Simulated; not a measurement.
# CsPbF3, pressure series

The reference is CsPbF₃ in the cubic perovskite structure (space group Pm-3m, No. 221; a = 4.814 Å).

Cell and atoms are relaxed at each pressure.

Method: Kohn–Sham DFT with the PBEsol functional, run with PAW and 420 eV plane waves, no spin-orbit coupling.

Notes on the quantities. electron mass: degenerate bands, along [100].

| case | hole mass | band gap | volume per atom | electron mass |
|---|---|---|---|---|
| base | – | 2.62 eV | 22.32 Å³ | 0.21, 0.77, 0.77 mₑ (at R) |
| pressure −2 GPa | 0.35 mₑ (at R) | 2.83 eV | 23.47 Å³ | 0.22, 0.83, 0.83 mₑ (at R) |
| pressure −1 GPa | 0.34 mₑ (at R) | 2.72 eV | 22.85 Å³ | 0.22, 0.80, 0.80 mₑ (at R) |
| pressure 0.3 GPa | 0.32 mₑ (at R) | 2.59 eV | 22.17 Å³ | 0.21, 0.76, 0.76 mₑ (at R) |
| pressure 0.7 GPa | 0.32 mₑ (at R) | 2.55 eV | 21.98 Å³ | 0.21, 0.75, 0.75 mₑ (at R) |
| pressure 1.5 GPa | 0.31 mₑ (at R) | 2.47 eV | 21.63 Å³ | 0.21, 0.73, 0.73 mₑ (at R) |
| pressure 3 GPa | 0.29 mₑ (at R) | 2.34 eV | 21.05 Å³ | 0.20, 0.70, 0.70 mₑ (at R) |
| pressure 5 GPa | 0.27 mₑ (at R) | 2.17 eV | 20.39 Å³ | 0.19, 0.67, 0.67 mₑ (at R) |
| pressure 7.5 GPa | 0.25 mₑ (at R) | 1.97 eV | 19.71 Å³ | 0.18, 0.63, 0.63 mₑ (at R) |
| pressure 10 GPa | 0.23 mₑ (at R) | 1.79 eV | 19.13 Å³ | 0.18, 0.61, 0.61 mₑ (at R) |

With Pb present, leaving out spin-orbit coupling can change the band edges. Load acts through the strain it causes; cell and atoms are relaxed under it. Masses are band curvatures over ±0.01 Å⁻¹ around the edge. Whether these cells are dynamically stable was not tested. Competing high-pressure phases were not computed. Many cubic perovskites are stable only at high temperature; tilts and polar distortions were not tested.
